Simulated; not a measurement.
# Ag3SI, pressure series

Base system: Ag₃SI in the anti-perovskite structure (space group Pm-3m, No. 221; a = 4.869 Å).

Cell and atoms are relaxed at each pressure.

Method: PBEsol, PAW, 420 eV (without spin-orbit coupling).

Notes on the quantities. hole mass: degenerate bands, along [100].

```
variant           band gap             hole mass  volume per atom  width of the top valence band
----------------  --------  --------------------  ---------------  -----------------------------
base               0.71 eV  0.29, 0.54 mₑ (at M)         23.08 Å³                        1.74 eV
pressure −2 GPa    0.62 eV  0.32, 0.56 mₑ (at M)         23.96 Å³                        1.61 eV
pressure −1 GPa    0.67 eV  0.30, 0.55 mₑ (at M)              [?]                        1.68 eV
pressure 0.3 GPa   0.73 eV  0.28, 0.54 mₑ (at M)         22.97 Å³                        1.75 eV
pressure 0.7 GPa   0.75 eV  0.28, 0.54 mₑ (at M)         22.82 Å³                        1.78 eV
pressure 1.5 GPa   0.78 eV  0.27, 0.53 mₑ (at M)         22.53 Å³                        1.82 eV
pressure 3 GPa     0.80 eV                   [?]         22.06 Å³                        1.89 eV
pressure 5 GPa     0.76 eV  0.23, 0.50 mₑ (at M)         21.51 Å³                        1.98 eV
pressure 7.5 GPa   0.70 eV  0.21, 0.48 mₑ (at M)         20.92 Å³                        2.09 eV
pressure 10 GPa    0.65 eV                   [?]         20.42 Å³                        2.18 eV
```

### Question
Complete the table.

### Answer

- pressure −1 GPa, volume per atom: 23.50 Å³
- pressure 3 GPa, hole mass: 0.25, 0.52 mₑ (at M)
- pressure 10 GPa, hole mass: 0.19, 0.47 mₑ (at M)

With I present, leaving out spin-orbit coupling can change the band edges. Load acts through the strain it causes; cell and atoms are relaxed under it. Masses are band curvatures over ±0.01 Å⁻¹ around the edge. Whether these cells are dynamically stable was not tested. Competing high-pressure phases were not computed.
